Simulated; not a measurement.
**What uniaxial strain ε_yy = +5.94 % does to GaSe**

Base system: GaSe in the beta-GaS type structure (space group P6_3/mmc, No. 194; a = 3.7694 Å, c = 15.9642 Å; layered, stacked along the Cartesian z axis). Axes: x lies along a and z along c of the hexagonal cell.

It is then changed as follows: the cell is stretched by 5.94 % along y with no lateral relaxation, atoms relaxed at fixed cell.

Computed with DFT with PBE-D3(BJ), PAW potentials and a 420 eV plane-wave cutoff, scalar-relativistic without spin-orbit coupling, earlier PAW set. k-mesh 10×10×2 (Γ-centred); smearing 0.05 eV (Fermi–Dirac).

```csv
quantity,base,changed,shift
volume per atom,24.55 Å³,26.01 Å³,+1.46 Å³
space group,P6_3/mmc (No. 194),Cmcm (No. 63),–
energy relative to the base (free energy F),0 meV/atom,+23 meV/atom,+23 meV/atom
"pressure (mean of the normal stresses, compression positive)",0.00 GPa,-2.09 GPa,-2.09 GPa
band gap,0.87 eV,0.31 eV,-0.56 eV
gap character,direct at Γ,direct at Γ,–
electron mass (principal values),"0.095, 0.12, 0.12 mₑ (at Γ)","0.049, 0.10, 0.11 mₑ (at Γ)",–
"valence-band top at Γ (three highest levels, from the VBM)","0.00, -1.20, -1.20 eV","0.00, -1.28, -1.38 eV",–
largest internal atomic displacement,–,0.084 Å,–
"stress (xx, yy, zz, yz, xz, xy; compression positive)",–,"(-1.05, -4.71, -0.52, 0.00, 0.00, 0.00) GPa",–
```

Masses are band curvatures over ±0.01 Å⁻¹ around the edge. Stability against distortions was not tested. Labels are those of the standard path for the cell's own space group.
